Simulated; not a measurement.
# Response to strain in CdIn2Te4

Base system: CdIn₂Te₄ (space group I-4, No. 82; a = 6.2338 Å, c = 12.4200 Å). Axes: x, y, z lie along a, b, c of the conventional cell.

Strains are applied to the cell and any free atomic positions relax.

Level of theory: PBEsol (PAW, without spin-orbit coupling).

Notes on the quantities. energy relative to the base: free energy F.

```csv
uniaxial strain ε_zz (%),energy relative to the base (meV/atom)
-3,4.0
-2.25,?
-1.5,1.0
-0.75,0.2
0,0.0
```

**Question.** Fit ΔE = Aε² + Bε³ (ε in %) to the rows shown and predict the withheld row.

**Answer.** Least squares on the printed values gives A = 0.430 and B = -0.0050 meV/atom (largest residual 0.0 meV/atom); this predicts 2.2 meV/atom, and the run gives 2.2 meV/atom, in agreement.

Whether these cells are dynamically stable was not tested.
